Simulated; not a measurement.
## GaN (model structure, started from the GeS type, Fm-3m, No. 225, 8 atoms in the cell; like a known high-pressure phase)

Method: PBEsol (plane waves, PAW).

Numerical settings: plane-wave cutoff 520 eV, 8×20×16 k mesh (along the axes of the cell as run), Fermi–Dirac smearing 0.05 eV, scalar-relativistic PAW data made under PBE.

Cell (relaxed at this level):

GaN is taken in the cubic space group Fm-3m (No. 225), the rock salt structure, Pearson symbol cF8. Conventional cell: a = 4.219 Å, b = 4.219 Å, c = 4.219 Å, α = 90.00°, β = 90.00°, γ = 90.00°. Ga on 4a has 6 N at 2.110 Å (octahedral). N on 4b has 6 Ga at 2.110 Å (octahedral). (Neighbours: up to the widest gap in distance over summed covalent radii, below 1.35, at either atom; cation-cation and far metal-metal contacts left out.)

```json
{
 "band_gap": "0.54 eV (on the SCF k mesh)"
}
```

Spin–orbit coupling is not included.

It cost about 20 core-minutes (a rough figure) of CPU time.

A model structure was made by putting elements into a prototype or built by hand; it is no filed structure, need not be a known phase, and can be a saddle point held by its symmetry.
